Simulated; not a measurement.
The reference is CdS in the zinc blende structure (space group F-43m, No. 216; a = 5.927 Å).

Now apply this change: cell and atoms relaxed at a pressure of 30 GPa.

Levels (PAW): PBE (420 eV, spin-orbit coupling left out); r2SCAN (500 eV, without spin-orbit coupling); HSE06 (420 eV, spin-orbit coupling left out); PBE+SOC (420 eV, with spin-orbit coupling).

One geometry, relaxed with PBE, under each level:

Notes on the quantities. hole mass: degenerate bands, along [100].

The valence-band top lists the three highest levels at Γ (Kramers pairs under SOC), from the VBM.

```csv
level,band gap,lowest conduction level above the VBM at special points,valence-band top at Γ,electron mass,hole mass,pressure
PBE,1.59 eV,Γ 1.59 eV; X 3.04 eV; L 3.23 eV; U 3.96 eV,"0.00, 0.00, 0.00 eV",0.16 mₑ (at Γ),"0.17, 0.55, 0.55 mₑ (at Γ)",30.00 GPa
r2SCAN,2.07 eV,Γ 2.07 eV; X 3.36 eV; L 3.70 eV; U 4.31 eV,–,0.18 mₑ (at Γ),"0.20, 0.55, 0.55 mₑ (at Γ)",28.95 GPa
HSE06,(withheld),(withheld),–,–,–,–
PBE+SOC,1.58 eV,Γ 1.58 eV; X 3.03 eV; L 3.22 eV; U 3.94 eV,"0.00, 0.00, -0.02 eV",0.16 mₑ (at Γ),–,29.89 GPa
```

**Question.** Give the withheld HSE06 results.

**Answer.** 
- HSE06, band gap: 2.65 eV
- HSE06, lowest conduction level above the VBM at special points: Γ 2.65 eV; X 3.94 eV; L 4.35 eV

Single points use the geometry relaxed with PBE. Their cutoffs differ, which shifts pressures a little. Differences between runs with and without spin-orbit coupling are approximate. Load acts through the strain it causes; cell and atoms are relaxed under it. Masses are band curvatures over ±0.01 Å⁻¹ around the edge. Stability against distortions was not tested. Real CdS turns to the denser rock salt structure far below 30 GPa, so the compressed zinc blende cell here is hypothetical; denser phases were not computed.
